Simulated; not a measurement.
Band offset of BP/BAs (001) on BP by the potential line-up, from a (001) superlattice of 6 double layers of BP and 6 of BAs (both in the zinc blende type), in-plane lattice that of BP; the cell holds B12P6As6. Offsets are the edge of BAs less that of BP.

Methods: PBE (plane waves to 420 eV, PAW); HSE06 (plane waves to 420 eV, PAW). Geometries and values that name no level are of the first. No spin–orbit coupling; PBE gaps are too small against experiment. Its k-point mesh 7×7×1, Fermi–Dirac width 0.01 eV. HSE06 ran on meshes of its own (6×6×5, 6×6×4); its edges and gaps are taken over the mesh and over extra points off it, mostly where PBE has its edges.

| quantity (eV) | BP | BAs, strained in-plane to BP and relaxed along [001] |
|---|---|---|
| valence edge over the bulk's mean potential (HSE06) | 6.883 | 4.822 |
| conduction edge over the same (HSE06) | 8.855 | 5.908 |

In the superlattice the mean electrostatic potential energy in BAs lies +2.888 eV against that in BP (PBE).

Task: Work out the offsets.

Result: Valence: 4.822 − (6.883) + (+2.888) = +0.83 eV. Conduction: 5.908 − (8.855) + (+2.888) = -0.06 eV.
